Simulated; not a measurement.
Base system: HfO2 (space group P4_2/nmc, No. 137; a = 3.567 Å, c = 5.166 Å).

Levels (PAW): PBEsol (420 eV, scalar-relativistic without spin-orbit coupling); HSE06 (420 eV, no SOC).

The geometry is relaxed with PBEsol.

| Item | Result |
|---|---|
| PBEsol lowest conduction level above the VBM at special points | Γ 4.57 eV; X 5.02 eV; R 5.18 eV |

### Question
How does going to HSE06 change the lowest conduction level above the VBM at special points?

### Answer
The lowest conduction level above the VBM at special points changes from Γ 4.57 eV; X 5.02 eV; R 5.18 eV to Γ 6.34 eV; X 6.80 eV; R 6.99 eV.

Single points use the geometry relaxed with PBEsol. HSE06 gaps are upper bounds (no full band path). The levels and masses belong to the bands next to the band gap. No phonon test of stability was made. This is not the structure that HfO2 has at room temperature and ambient pressure.
